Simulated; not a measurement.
Unnamed-code run on TiO₂ (P1, 6 atoms in the cell): self-consistent single point.

Computed with HSE06, PAW files made with PBE (plane waves; the unnamed code).

```
CELL_PARAMETERS angstrom
      4.59984     0.00000     0.00000
      0.00000     4.59984     0.00000
      0.00000     0.00000     2.95921
ATOMIC_POSITIONS crystal
  Ti 0.49504 0.50218 0.99737
  Ti 0.00568 0.00213 0.49290
  O  0.69168 0.69786 0.50280
  O  0.29800 0.30282 0.50663
  O  0.81142 0.19423 0.00721
  O  0.19818 0.80078 0.99308
```

Reference input (self-consistent single point, DFT, HSE06, plane waves, PAW files made with PBE): basis.ecutwfc = 30.9 Ry; kpoints.mp_grid.grid = 3 3 5; hamiltonian.xc = hse06; hamiltonian.pseudopotentials = {kind: paw} (the program's default PAW files); scf.occupations.method = fixed. This run's input differs from it in these lines:

Unnamed-code input:
```diff
@@ -15,3 +15,3 @@
 kpoints:
-  mp_grid: { grid: [3, 3, 5] }
+  mp_grid: { grid: [4, 4, 5] }
 hamiltonian:
```

The program printed (abridged):

```
   [... inner SCF lines left out ...]
SCF 1 stopped early in 8 iterations: F = -7277.273404 eV  dr2 = 1.08e-4
Functional: x = pbe(κ = 0.804, μ = 0.2195149727645171) + 0.25 (exact − pbe) at short range (hse, ω = 0.20786987370883472 Å⁻¹), c = pbe(β = 0.06672455060314922); HSE06 as pw.x's `hse` composes it (authors' and Libxc's form: `xc: wpbeh`)
Exchange kernel: α = 0.2500, screened, ω = 0.2079 Å⁻¹, Wigner–Seitz truncation, v(0) = 1037.3595 eV·Å³, q-mesh 4×4×5, nearest image of the exchange supercell L = 14.80 Å, pair-density grid 24×24×15, without the augmentation charges, whose exchange [...]
   [... lines left out ...]
hybrid outer 2: dexx = +4.175e-6 eV, tail = 5.88e-8 eV, Δε = 4.62e-3 eV (about 9.71e-5 eV left of the loop's levels), ΔF = 1.23e-2 eV/Å (tail 1.19e-3)
Exchange kernel: α = 0.2500, screened, ω = 0.2079 Å⁻¹, Wigner–Seitz truncation, v(0) = 1037.3595 eV·Å³, q-mesh 4×4×5, nearest image of the exchange supercell L = 14.80 Å, pair-density grid 24×24×15, without the augmentation charges, whose exchange [...]
SCF 4 converged in 2 iterations: F = -7275.786007 eV  dr2 = 1.55e-9
hybrid outer 3: dexx = +3.296e-9 eV, tail = 3.48e-9 eV, Δε = 2.23e-4 eV (about 5.94e-5 eV left of the loop's levels), ΔF = 1.39e-4 eV/Å (tail 3.58e-4)
hybrid SCF converged: 3 outer / 19 inner (+8 warm-up), last move |dexx| = 3.30e-9 eV, tail = 3.48e-9 eV
Stability not checked (fock_operator)
Free energy (F): -7275.786007 eV
Frozen-core exchange: fock
Internal energy: -7275.786007 eV  (E = F + TS)
E sigma→0 (E₀):  -7275.786007 eV
Fermi energy:    8.082851 eV
--- Forces (eV/Å), atoms counted from 1 ---
  atom   1  Ti     0.52008322     0.18679598    -0.02078999
  atom   2  Ti    -0.54186375     0.03055062    -0.00499861
  atom   3  O     -0.23953118    -0.47558586     0.01796383
  atom   4  O      0.57879952     0.23838675    -0.11629555
  atom   5  O     -0.19473414    -0.04103305    -0.18206446
  atom   6  O     -0.12275351     0.06087875     0.30617767
--- Stress (GPa, compression-positive) ---
       -2.856179       0.041990       0.590072
        0.041990      -3.091768      -0.319641
        0.590072      -0.319641      -4.192251
  P = ⅓ Tr σ = -3.3801 GPa (-33.801 kbar)
  The stress holds the Pulay correction. Without it, at fixed plane waves, as pw.x and ABINIT print it: P = -3.6936 GPa
```

The run converged, with 27 iterations in all over 4 SCF loops. Against the reference run the free energy is nearly the same (within 1 meV/atom), the pressure stays at -3.38 GPa, the largest force moves little (0.634 to 0.637 eV/Å) and the gap on the mesh goes from 3.366 to 3.340 eV.

The starting cell comes from a database of computed structures (which also holds hypothetical and non-ambient phases and stackings), without a prior relaxation at this level. Its atoms were displaced at random from the sites of space group no. 136. With a pressure of about -3 GPa the cell is away from its equilibrium volume at this level. The unnamed code's pressure includes its estimate of the finite-basis (Pulay) stress.

Cost on one core of a shared machine: roughly 2 min.
